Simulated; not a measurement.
```yaml
crystal:
  lattice:
    - [2.71774, 0.00000, 0.00000]
    - [-1.35887, 2.35364, 0.00000]
    - [0.00000, 0.00000, 4.39088]
  atoms:
    - { symbol: Re, position: [0.33333, 0.66667, 0.75000] }
    - { symbol: Re, position: [0.66667, 0.33333, 0.25000] }
```

Spin-orbit coupling is not included. The pressure is 15 GPa. The structure is held there; whether it is the stable one at that pressure was not tested.

Task: By how much do the lattice constants and the volume change from 300 K to 500 K (quasi-harmonic lattice dynamics, PBEsol), and how far does the bulk modulus soften?

Result: a by 0.13 %, c by 0.03 %, the volume by 0.29 %; B_T goes from 445 to 437 GPa. No phase change or melting is allowed for: the numbers belong to this structure as given.

The PAW data sets were generated under PBE and serve the other functionals too.
